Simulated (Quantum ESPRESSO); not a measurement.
# Input and output of a self-consistent single point for BaP3 (C2/m, 8 atoms in the cell) (Quantum ESPRESSO)

Method of the run: PBEsol, PseudoDojo standard norm-conserving (PBESOL) pseudopotentials (plane waves; Quantum ESPRESSO 7.5).

This input was run:

```fortran
&control
  calculation = 'scf'
  prefix = 'pwscf'
  outdir = './out'
  pseudo_dir = './'
  tprnfor = .true.
  tstress = .true.
/
&system
  ibrav = 0
  nat = 8
  ntyp = 2
  ecutwfc = 60
  occupations = 'fixed'
  nbnd = 29
/
&electrons
  conv_thr = 1.0d-10
  mixing_beta = 0.3
/
ATOMIC_SPECIES
Ba   137.3270  Ba.upf
P     30.9738  P.upf
ATOMIC_POSITIONS crystal
Ba    0.82615000    0.82615000    0.68458000
Ba    0.17385000    0.17385000    0.31542000
P     0.59042000    0.59042000    0.97625000
P     0.40958000    0.40958000    0.02375000
P     0.18682000    0.64836000    0.29170000
P     0.81318000    0.35164000    0.70830000
P     0.35164000    0.81318000    0.70830000
P     0.64836000    0.18682000    0.29170000
K_POINTS automatic
3 3 5  1 1 1
CELL_PARAMETERS angstrom
   5.90002500    -3.86693000     0.00000000
   5.90002500     3.86693000     0.00000000
  -1.83110000     0.00000000     4.42365900
```

Output (repeated stretches shortened):

```
     Message from routine setup:
     using ibrav=0 with symmetry is DISCOURAGED, use correct ibrav instead
     G-vector sticks info
     --------------------
     sticks:   dense  smooth     PW     G-vecs:    dense   smooth      PW
     Sum        3107    3107    903                85543    85543   13221

     bravais-lattice index     =            0
     lattice parameter (alat)  =      13.3307  a.u.
     unit-cell volume          =    1362.1609 (a.u.)^3
     number of atoms/cell      =            8
     number of atomic types    =            2
     number of electrons       =        50.00
     number of Kohn-Sham states=           29
     kinetic-energy cutoff     =      60.0000  Ry
     charge density cutoff     =     240.0000  Ry
     scf convergence threshold =      1.0E-10
     mixing beta               =       0.3000
     number of iterations used =            8  plain     mixing
     Exchange-correlation= PBESOL
                           (   1   4  10   8   0   0   0)

     crystal axes: (cart. coord. in units of alat)
               a(1) = (   0.836370  -0.548165   0.000000 )
               a(2) = (   0.836370   0.548165   0.000000 )
               a(3) = (  -0.259571   0.000000   0.627085 )

     reciprocal axes: (cart. coord. in units 2 pi/alat)
               b(1) = (  0.597821 -0.912135  0.247458 )
               b(2) = (  0.597821  0.912135  0.247458 )
               b(3) = ( -0.000000  0.000000  1.594680 )

     ./Ba.upf
     Pseudo is Norm-conserving + core correction, Zval = 10.0
     Using radial grid of 1938 points,  8 beta functions with:

     ./P.upf
     Pseudo is Norm-conserving + core correction, Zval =  5.0
     Using radial grid of 1298 points,  6 beta functions with:

     atomic species   valence    mass     pseudopotential
     Ba               10.00   137.32700     Ba( 1.00)
     P                 5.00    30.97380     P ( 1.00)

      4 Sym. Ops., with inversion, found

   Cartesian axes

     site n.     atom                  positions (alat units)
         1        Ba     tau(   1) = (   1.2042374   0.0000000   0.4292899  )
         2        Ba     tau(   2) = (   0.2089320   0.0000000   0.1977952  )
         3        P      tau(   3) = (   0.7342130   0.0000000   0.6121918  )
         4        P      tau(   4) = (   0.6789563   0.0000000   0.0148933  )
         5        P      tau(   5) = (   0.6228028   0.2530000   0.1829207  )
         6        P      tau(   6) = (   0.7903665  -0.2530000   0.4441643  )
         7        P      tau(   7) = (   0.7903665   0.2530000   0.4441643  )
         8        P      tau(   8) = (   0.6228028  -0.2530000   0.1829207  )

     number of k points=    16
                       cart. coord. in units 2pi/alat
        k(    1) = (   0.1992738   0.0000000   0.2419541), wk =   0.0888889
        k(    2) = (   0.1992738   0.0000000   0.5608901), wk =   0.0888889
        k(    3) = (   0.1992738   0.0000000  -0.7148540), wk =   0.0888889
   [... 13 lines left out ...]

     Dense  grid:    85543 G-vectors     FFT dimensions: (  72,  72,  45)

     Initial potential from superposition of free atoms

     starting charge      49.9687, renormalised to      50.0000

     Self-consistent Calculation

     iteration #  1     ecut=    60.00 Ry     beta= 0.30
     Davidson diagonalization with overlap
     ethr =  1.00E-02,  avg # of iterations =  5.2

     Threshold (ethr) on eigenvalues was too large:
     Diagonalizing with lowered threshold

     Davidson diagonalization with overlap
     ethr =  3.89E-04,  avg # of iterations =  4.1

     total energy              =    -195.47042297 Ry
     estimated scf accuracy    <       0.16288739 Ry

     iteration #  2     ecut=    60.00 Ry     beta= 0.30
     Davidson diagonalization with overlap
     ethr =  3.26E-04,  avg # of iterations =  2.1

     total energy              =    -195.47481945 Ry
     estimated scf accuracy    <       0.04408124 Ry

     iteration #  3     ecut=    60.00 Ry     beta= 0.30
     Davidson diagonalization with overlap
     ethr =  8.82E-05,  avg # of iterations =  8.2

     total energy              =    -195.47739550 Ry
     estimated scf accuracy    <       0.00937828 Ry

   [... 10 blocks of this kind left out ...]

     iteration # 14     ecut=    60.00 Ry     beta= 0.30
     Davidson diagonalization with overlap
     ethr =  9.05E-13,  avg # of iterations =  6.1

     total energy              =    -195.47908531 Ry
     estimated scf accuracy    <          2.2E-10 Ry

     iteration # 15     ecut=    60.00 Ry     beta= 0.30
     Davidson diagonalization with overlap
     ethr =  4.35E-13,  avg # of iterations =  2.4

     End of self-consistent calculation

          k = 0.1993 0.0000 0.2420 ( 10689 PWs)   bands (ev):

   -20.1761 -20.1437  -6.5985  -5.7718  -5.6617  -5.4140  -5.3877  -5.3421
    -5.1434  -4.0403  -3.8554  -2.3414  -1.1377   1.4208   2.2341   2.7511
     3.4897   3.7274   4.6126   5.2832   5.4610   6.0656   6.3113   6.8401
     6.9725   8.1108   8.6419   9.4509   9.4548

          k = 0.1993 0.0000 0.5609 ( 10677 PWs)   bands (ev):

   -20.1597 -20.1522  -6.3215  -5.7968  -5.7011  -5.4998  -5.4052  -5.2766
    -5.1858  -4.4458  -4.0723  -1.6942  -1.3627   0.6569   2.4341   2.9791
     3.5921   3.7957   4.8325   5.0729   5.2693   5.7638   6.2692   6.5973
     7.2314   8.7120   8.9221   9.4828   9.7551

   [... 14 blocks of this kind left out ...]

     highest occupied, lowest unoccupied level (ev):     7.2506    7.8741

!    total energy              =    -195.47908531 Ry
     estimated scf accuracy    <          1.6E-11 Ry

     The total energy is the sum of the following terms:
     one-electron contribution =       2.36573447 Ry
     hartree contribution      =      19.94497516 Ry
     xc contribution           =     -50.74806276 Ry
     ewald contribution        =    -167.04173218 Ry

     convergence has been achieved in  15 iterations

     Forces acting on atoms (cartesian axes, Ry/au):

     atom    1 type  1   force =     0.00094514    0.00000000   -0.00019074
     atom    2 type  1   force =    -0.00094514    0.00000000    0.00019074
     atom    3 type  2   force =     0.00519973    0.00000000    0.00962648
     atom    4 type  2   force =    -0.00519973    0.00000000   -0.00962648
     atom    5 type  2   force =    -0.00562650    0.00785777   -0.00185911
     atom    6 type  2   force =     0.00562650   -0.00785777    0.00185911
     atom    7 type  2   force =     0.00562650    0.00785777    0.00185911
     atom    8 type  2   force =    -0.00562650   -0.00785777   -0.00185911

     Total force =     0.025074     Total SCF correction =     0.000006

          total   stress  (Ry/bohr**3)                   (kbar)     P=      -17.41
  -0.00014534   0.00000000   0.00002440          -21.38        0.00        3.59
   0.00000000  -0.00010101   0.00000000            0.00      -14.86        0.00
   0.00002440   0.00000000  -0.00010871            3.59        0.00      -15.99

   JOB DONE.
```

The run converged in 15 iterations.

The starting cell comes from a database of computed structures (which also holds hypothetical and non-ambient phases and stackings), without a prior relaxation at this level. The shifted mesh does not hold Γ, so a gap read on it misses any band edge there.

Cost on one core of a shared machine: roughly 2 min.
